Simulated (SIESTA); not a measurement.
A self-consistent single point of a (111) slab of Si (cut from a parent of space group no. 227; 4 atoms in the cell) with SIESTA.

Computed with SIESTA 5.4.2 with GGA PBEsol, numerical atomic orbitals DZP, PseudoDojo PBEsol standard norm-conserving potentials (rewritten from UPF to PSML).

```xyz
4
Lattice="3.8288 0.0000 0.0000 1.9144 3.3158 0.0000 0.0000 0.0000 19.4709" Properties=species:S:1:pos:R:3 pbc="T T T"
Si     1.4358     0.8290     7.0000
Si     1.4358     0.8290     9.3447
Si     3.3502     1.9342    10.1262
Si     3.3502     1.9342    12.4709
```

Reference input (self-consistent single point, DFT, GGA PBEsol, numerical atomic orbitals DZP, PseudoDojo PBEsol standard norm-conserving potentials (rewritten from UPF to PSML)): XC.functional = GGA; XC.authors = PBEsol; potentials = PseudoDojo PBEsol standard; PAO.BasisSize = DZP; PAO.EnergyShift = 0.01 Ry; MeshCutoff = 350 Ry; kgrid.MonkhorstPack = 7 7 1; OccupationFunction = FD; ElectronicTemperature = 0.01 eV; MaxSCFIterations = 150; SCF.Mixer.Method = Pulay; SCF.Mixer.Weight = 0.25. This run's input differs from it in these lines:

```diff
@@ -29,4 +29,4 @@
 %block kgrid.MonkhorstPack
-    7   0   0  0.0
-    0   7   0  0.0
+   19   0   0  0.0
+    0  19   0  0.0
     0   0   1  0.0
```

Output (repeated stretches shortened):

```
        iscf     Eharris(eV)        E_KS(eV)     FreeEng(eV)     dDmax    Ef(eV) dHmax(eV)
   scf:    1     -456.979806     -454.879242     -454.880303  1.631490 -4.354428  2.626714
   scf:    2     -455.222524     -455.204192     -455.205112  0.044947 -4.401149  0.872602
   scf:    3     -455.244358     -455.227523     -455.228457  0.024732 -4.512309  0.467713
   scf:    4     -455.247432     -455.240088     -455.240999  0.032114 -4.695954  0.092730
   scf:    5     -455.241048     -455.240744     -455.241651  0.008014 -4.726375  0.038875
   [... 2 lines left out ...]
   scf:    8     -455.240786     -455.240817     -455.241723  0.001015 -4.726258  0.016135
   scf:    9     -455.240825     -455.240825     -455.241732  0.000309 -4.725794  0.001180
   scf:   10     -455.240825     -455.240825     -455.241732  0.000028 -4.725537  0.000053
   scf:   11     -455.240825     -455.240825     -455.241732  0.000005 -4.725503  0.000029
SCF Convergence by DM+H criterion
max |DM_out - DM_in|         :     0.0000048653
max |H_out - H_in|      (eV) :     0.0000285418
SCF cycle converged after 11 iterations

Using DM_out to compute the final energy and forces

siesta: E_KS(eV) =             -455.2408

siesta: E_KS - E_eggbox =      -455.2408

siesta: Atomic forces (eV/Ang):
     1   -0.000001   -0.000000   -0.122647
     2   -0.000026   -0.000014   -0.005616
     3    0.000023    0.000012    0.005544
     4    0.000001    0.000001    0.122593
   Tot   -0.000002   -0.000001   -0.000126
   Max    0.122647
   Res    0.050111    sqrt( Sum f_i^2 / 3N )
   Max    0.122647    constrained

Stress tensor Voigt[x,y,z,yz,xz,xy] (kbar):       33.83       33.83       -4.38       -0.00       -0.00       -0.00
(Free)E + p*V (eV/cell)     -458.4962
   [... lines left out ...]
siesta: FreeEng =      -455.241732
   [... lines left out ...]

siesta: Cell volume =        247.193287 Ang**3

siesta: Pressure (static):
siesta:                Solid            Molecule  Units
siesta:          -0.00014339         -0.00015331  Ry/Bohr**3
siesta:          -0.01316582         -0.01407640  eV/Ang**3
siesta:         -21.09396437        -22.55287178  kBar

siesta: Electric dipole (a.u.)  =    0.000000   -0.000000   -0.000000
siesta: Electric dipole (Debye) =    0.000000   -0.000000   -0.000000
```

The run converged in 11 iterations. Against the reference run the free energy falls by 1.3 meV/atom and the largest force hardly changes (0.126 to 0.123 eV/Å).

The starting cell has typed, rounded lattice constants, without a prior relaxation at this level. The slab is cut from that crystal, and its faces are unrelaxed. The cut runs through the closely spaced double layers, so each outer atom keeps one bond and has three dangling bonds, unlike the usual Si(111) face with one dangling bond per surface atom. Its lattice was rescaled by up to half a per cent. Spin polarisation is off, though cut faces can carry moments; the slab shows no gap. Values carry the incompleteness of an atom-centred basis.

Cost on one core of a shared machine: roughly 40 s.
